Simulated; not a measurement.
## Short convergence ladders for the (110) slab of BAs (cut from a parent of space group no. 216; 12 atoms in the cell)

```xyz
12
Lattice="4.7657 0.0000 0.0000 0.0000 3.3698 0.0000 0.0000 0.0000 22.4246" Properties=species:S:1:pos:R:3 pbc="T T T"
As     1.1914     2.5274     7.0000
As     3.5742     0.8425     8.6849
As     1.1914     2.5274    10.3699
As     3.5742     0.8425    12.0548
As     1.1914     2.5274    13.7397
As     3.5742     0.8425    15.4246
B      0.0000     2.5274     8.6849
B      2.3828     0.8425     7.0000
B      0.0000     2.5274    12.0548
B      2.3828     0.8425    10.3699
B      0.0000     2.5274    15.4246
B      2.3828     0.8425    13.7397
```

Base method: PBE (plane waves, PAW).

Base settings: basis.ecutwfc = 420 eV; kpoints.mp_grid.grid = 3 5 1; hamiltonian.xc = pbe; hamiltonian.pseudopotentials = {kind: paw} (the program's default PAW files); scf.occupations.method = fermi_dirac; scf.occupations.width = 0.02 eV.

The count of work is k-points × plane waves × bands × iterations; it is no time. Core times come from one kind of shared machine, to one figure; runs under 30 s give none.

**The vacuum**

The mesh stays at the base's, so the ladder's end is converged at best in this setting alone.

Only quantities that move along the ladder and can be compared are tabulated.

```csv
vacuum between outermost atoms (Å),free energy less the last step's (meV/atom),largest difference of a force vector from the last step's (eV/Å),count of work / last
3.0,-68.02,1.665,0.30
4.0,-3.45,0.255,0.36
5.0,-0.35,0.050,0.35
6.0,-0.27,0.014,0.38
7.0,-0.12,0.004,0.40
8.0,-0.04,0.002,0.43
10.0,0.00,0.000,0.48
12.0,0.00,0.000,0.53
14.0,0.00,0.000,0.58
17.0,0.00,0.000,0.66
20.0,0.00,0.000,0.74
25.0,0.01,0.000,0.87
30.0,0.00,0.000,1.0
```

Smallest vacuum between outermost atoms (Å) that holds the forces within 0.01 eV/Å of the last step, with all finer ones: 7.0, at 0.40 of the last step's count of work; the step before is off by 0.014 eV/Å.

Smallest vacuum between outermost atoms (Å) that holds the free energy within 1 meV/atom of the last step, with all finer ones: 5.0, at 0.35 of the last step's count of work; the step before is off by 3.4 meV/atom.

**The plane-wave cutoff**

The mesh stays at the base's, so the ladder's end is converged at best in this setting alone.

Only quantities that move along the ladder and can be compared are tabulated.

```tsv
basis.ecutwfc	free energy less the last step's (meV/atom)	largest difference of a force vector from the last step's (eV/Å)	count of work / last
210 eV	1849.99	0.324	0.14
250 eV	406.83	0.043	0.18
295 eV	69.21	0.007	0.24
355 eV	8.39	0.005	0.27
420 eV	1.19	0.001	0.35
505 eV	0.25	0.000	0.47
630 eV	0.08	0.000	0.65
840 eV	0.00	0.000	1.0
```

Coarsest basis.ecutwfc that holds the forces within 0.01 eV/Å of the last step, with all finer ones: 295 eV, at 0.24 of the last step's count of work; the step before is off by 0.043 eV/Å.

Coarsest basis.ecutwfc that holds the free energy within 1 meV/atom of the last step, with all finer ones: 505 eV; the step before is off by 1.2 meV/atom.

**The depth of the slab**

On a (110) slab of BAs (cut from a parent of space group no. 216; 4 atoms in the cell), and deeper slabs.

Surface energy = (E_slab − N e_bulk)/2A, with e_bulk from the bulk crystal on its finest mesh (364 k-points); errors per atom of slab and bulk, whose meshes differ, grow with N. The bulk cell stands at 3.8 GPa at this level, so the slab is strained in the plane.

The mesh stays at the base's, so the ladder's end is converged at best in this setting alone.

Only quantities that move along the ladder and can be compared are tabulated.

| atoms | unrelaxed surface energy (J/m²) | count of work / last | core time / last (rough) |
|---|---|---|---|
| 4 | 1.736 | 0.026 | – |
| 8 | 2.247 | 0.072 | – |
| 12 | 2.320 | 0.13 | – |
| 16 | 2.339 | 0.24 | – |
| 20 | 2.351 | 0.35 | 0.3 |
| 24 | 2.362 | 0.46 | 0.4 |
| 28 | 2.373 | 0.66 | 0.6 |
| 36 | 2.397 | 1.0 | 1 |

State of the unrelaxed surface energy at the end of the ladder: still drifting one way, by 0.035 J/m² over the last two steps, so the last step is no safe reference.

On the base run: the starting cell has typed, rounded lattice constants, without a prior relaxation at this level. The slab is cut from that crystal, and its faces are unrelaxed. Its lattice was rescaled by up to half a per cent. Spin polarisation is off, though cut faces can carry moments; the slab shows no gap. In the base run, forces exceed 1 eV/Å. Without a gap this mesh is coarse (it stands for a supercell whose shortest in-plane vector is 14 Å).

Keys are those of the program.
